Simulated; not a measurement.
A periodic model of molten In₉Ga₉Zn₉O₃₆H₂: The frame is taken from the liquid, at a set temperature of 2300 K (mean kinetic temperature of the stretch 2634 K), run with the CHGNet potential and a short-range wall. O atoms were pushed apart under 1.9 Å during the dynamics, to hinder bonds among them. The volume is set by the preparation, not predicted. It is a model cell: composition and starting density were chosen by hand, and all elements were melted together. Formal charges leave 2 electrons over. The stretch lasted under a few ps.

```xyz
65
Lattice="9.3030 0.0000 0.0000 0.0000 9.3030 0.0000 0.0000 0.0000 9.3030" Properties=species:S:1:pos:R:3 pbc="T T T"
In     6.7510     5.8142     2.2440
In     4.5074     5.4953     8.0086
In     1.1881     1.3778     1.1844
In     1.1807     6.5583     2.3864
In     7.1039     2.2929     8.1393
In     1.1252     3.8741     3.9521
In     1.7509     5.3830     7.0691
In     8.9331     7.3539     8.7215
In     4.5042     3.4855     2.3436
Ga     9.0575     1.1630     4.6629
Ga     8.1495     4.6342     8.6675
Ga     5.5975     8.7354     7.1462
Ga     7.4479     2.2271     2.0334
Ga     0.2004     7.4086     5.0376
Ga     4.2574     7.3544     2.1234
Ga     6.7457     8.4950     3.5854
Ga     2.0553     9.0787     6.2953
Ga     3.3720     2.9268     5.8208
Zn     5.7901     2.0825     4.9537
Zn     2.6599     8.2554     9.2703
Zn     1.8551     4.4973     0.3717
Zn     0.8734     1.8781     7.7800
Zn     5.4326     0.6348     1.4081
Zn     3.7826     2.0361     8.6633
Zn     7.3826     4.8876     5.3069
Zn     3.5882     6.7124     4.4433
Zn     3.6679     0.3485     3.9374
O      7.3258     7.0129     5.2592
O      8.5100     1.8093     0.4949
O      4.6610     3.7282     4.8557
O      8.3287     5.9284     0.5526
O      2.2179     8.3758     4.1386
O      6.4710     4.1884     8.0635
O      3.7274     5.4167     2.5486
O      0.5216     4.5987     2.0190
O      0.6452     1.7161     3.2151
O      0.0174     5.6826     3.9355
O      7.4862     8.5958     8.1046
O      2.0587     0.6093     8.9031
O      2.6350     2.8284     1.1299
O      7.9863     2.9975     3.7893
O      5.0476     6.6431     0.5282
O      1.6821     3.1571     6.2714
O      6.1680     0.2037     5.0630
O      0.3031     0.8015     6.4231
O      3.9182     3.3619     7.8094
O      2.6228     6.2912     8.5990
O      5.2771     1.8265     2.9507
O      5.1168     6.9794     6.6775
O      2.5944     5.3040     5.1730
O      8.8018     5.4807     7.0546
O      3.7953     1.3460     5.4338
O      6.4554     8.4247     1.7434
O      6.5087     4.0997     1.4150
O      4.9818     0.6836     8.8000
O      8.7108     8.6729     4.0445
O      1.0526     8.0585     0.9099
O      7.1713     2.3845     6.1482
O      1.0722     7.5874     6.7931
O      0.4587     3.8157     8.4641
O      3.5553     9.1083     1.8063
O      6.1066     5.3303     3.9442
O      4.6849     7.9390     3.8696
H      5.6720     4.3239     3.8683
H      6.2828     7.4005     5.4451
```

Computed with PBE, scalar-relativistic without spin-orbit coupling (plane waves to 420 eV, PAW). Sampling: the zone centre alone; Fermi-Dirac width 0.1 eV; no spin polarisation.

What static pressure (without the ions' kinetic part) does the frame have on this sampling and cutoff?

7.52 GPa

Give the DFT forces beside those of the CHGNet potential, and the mean absolute difference of the components.


| atom | Fx | Fy | Fz | Fx CHGNet | Fy CHGNet | Fz CHGNet |
|---|---|---|---|---|---|---|
| In1 | 2.51 | 3.38 | -4.49 | 2.11 | 3.14 | -4.59 |
| In2 | 3.12 | -0.21 | 1.36 | 2.94 | -0.25 | 1.29 |
| In3 | -1.01 | -0.45 | 3.60 | -0.83 | -0.66 | 2.90 |
| In4 | -0.32 | 0.17 | -0.44 | -0.15 | 0.15 | -0.59 |
| In5 | -0.70 | -3.51 | -0.35 | -0.53 | -2.78 | -0.12 |
| In6 | -0.77 | -0.41 | -0.17 | -0.60 | -0.43 | -0.22 |
| In7 | -3.56 | -1.63 | -2.96 | -3.47 | -1.49 | -2.59 |
| In8 | -0.28 | 3.14 | -2.65 | -0.20 | 2.54 | -2.36 |
| In9 | -2.25 | 2.83 | -1.37 | -1.75 | 2.74 | -1.21 |
| Ga10 | -2.00 | 0.23 | 0.87 | -1.91 | 0.32 | 1.00 |
| Ga11 | -0.53 | 0.72 | -1.34 | -0.67 | 0.43 | -1.24 |
| Ga12 | 2.92 | -0.52 | 1.00 | 2.76 | -0.28 | 0.97 |
| Ga13 | 0.78 | 3.07 | 1.44 | 0.74 | 3.12 | 1.33 |
| Ga14 | -1.40 | -1.96 | 0.83 | -1.12 | -1.82 | 0.74 |
| Ga15 | 0.82 | -0.41 | -2.55 | 0.65 | -0.27 | -1.98 |
| Ga16 | 0.50 | -0.34 | 2.35 | 0.52 | 0.08 | 1.87 |
| Ga17 | -0.25 | 0.79 | -1.15 | -0.15 | 0.48 | -1.18 |
| Ga18 | -0.03 | 4.51 | 1.97 | 0.41 | 3.64 | 1.56 |
| Zn19 | 0.49 | 0.18 | -0.15 | -0.01 | -0.17 | -0.25 |
| Zn20 | 2.16 | -1.82 | 0.20 | 1.89 | -1.77 | 0.39 |
| Zn21 | -0.48 | -0.54 | 1.72 | -0.64 | -0.38 | 1.54 |
| Zn22 | 0.16 | 2.33 | 0.01 | 0.26 | 2.14 | 0.33 |
| Zn23 | -1.27 | -0.57 | -1.09 | -1.31 | -0.47 | -0.88 |
| Zn24 | -1.91 | -6.03 | 4.75 | -1.62 | -6.67 | 4.84 |
| Zn25 | 1.19 | 0.29 | 1.41 | 1.40 | 0.26 | 1.46 |
| Zn26 | -1.54 | -2.90 | 2.39 | -1.61 | -2.34 | 1.85 |
| Zn27 | 0.13 | -0.75 | -2.44 | 0.06 | -0.89 | -2.37 |
| O28 | -2.57 | 0.96 | -0.56 | -2.71 | 1.59 | -0.35 |
| O29 | -1.36 | 0.04 | 0.64 | -1.34 | -0.14 | 0.59 |
| O30 | 0.57 | -0.63 | -1.04 | 0.86 | -0.47 | -0.89 |
| O31 | -1.25 | -0.04 | 3.21 | -1.23 | 0.00 | 2.79 |
| O32 | -2.06 | -1.04 | 2.16 | -2.41 | -1.25 | 2.27 |
| O33 | -0.55 | 1.56 | 0.07 | -0.54 | 1.44 | 0.05 |
| O34 | -1.35 | 1.37 | -0.09 | -1.37 | 1.46 | -0.09 |
| O35 | 2.44 | -0.93 | -1.54 | 2.40 | -0.86 | -1.44 |
| O36 | 2.60 | 0.54 | -1.13 | 2.55 | 0.19 | -0.89 |
| O37 | -0.46 | 3.32 | 2.77 | -0.51 | 2.99 | 2.97 |
| O38 | -1.85 | 1.37 | -1.01 | -2.17 | 1.47 | -1.15 |
| O39 | 0.33 | 2.21 | -4.08 | -0.04 | 2.65 | -3.55 |
| O40 | 2.16 | 0.96 | 0.14 | 1.86 | 0.90 | -0.07 |
| O41 | -0.68 | -1.15 | -0.40 | -0.85 | -0.85 | -0.22 |
| O42 | 0.04 | -0.21 | 0.47 | 0.04 | -0.42 | 0.41 |
| O43 | -1.75 | 0.35 | -0.81 | -1.79 | 0.47 | -0.81 |
| O44 | 0.29 | -0.64 | 0.94 | 0.30 | -0.76 | 0.89 |
| O45 | 0.81 | -1.20 | -1.86 | 0.50 | -1.19 | -2.24 |
| O46 | 0.11 | 8.08 | -5.50 | 0.06 | 8.81 | -5.52 |
| O47 | 0.14 | -0.18 | 1.83 | 0.09 | -0.27 | 1.75 |
| O48 | 1.46 | -2.03 | -0.27 | 1.18 | -1.87 | -0.13 |
| O49 | -1.04 | 1.03 | 0.04 | -1.03 | 0.96 | 0.08 |
| O50 | -0.53 | 0.28 | -0.02 | -0.71 | 0.11 | 0.07 |
| O51 | 0.01 | 1.04 | -0.75 | -0.14 | 0.93 | -0.96 |
| O52 | -0.42 | -4.45 | 1.38 | -0.03 | -3.12 | 1.26 |
| O53 | 1.55 | -1.12 | 2.03 | 1.63 | -1.03 | 2.48 |
| O54 | -0.87 | -4.99 | -0.45 | -0.53 | -4.88 | -0.08 |
| O55 | 1.86 | -1.09 | -1.42 | 1.91 | -1.23 | -1.60 |
| O56 | -0.56 | 1.97 | -1.45 | -0.42 | 1.87 | -1.27 |
| O57 | -1.71 | -0.80 | 1.37 | -1.56 | -0.68 | 1.26 |
| O58 | 1.64 | 0.46 | 0.45 | 1.74 | 0.74 | 0.30 |
| O59 | -0.15 | -0.46 | -0.60 | -0.45 | -0.75 | -0.98 |
| O60 | 1.78 | -2.25 | 0.62 | 1.96 | -2.00 | 0.67 |
| O61 | -0.12 | -0.37 | -0.43 | 0.02 | -0.55 | -0.36 |
| O62 | -1.77 | -2.84 | 2.19 | -1.56 | -2.88 | 2.04 |
| O63 | 2.85 | 0.48 | -1.41 | 2.91 | 0.32 | -1.43 |
| H64 | 0.58 | 2.80 | 1.42 | 0.37 | 2.51 | 1.42 |
| H65 | 3.35 | -1.97 | 0.33 | 3.85 | -2.60 | 0.22 |
(forces in eV/Å)
Mean absolute difference 0.198 eV/Å against an r.m.s. DFT component of 1.88 eV/Å.
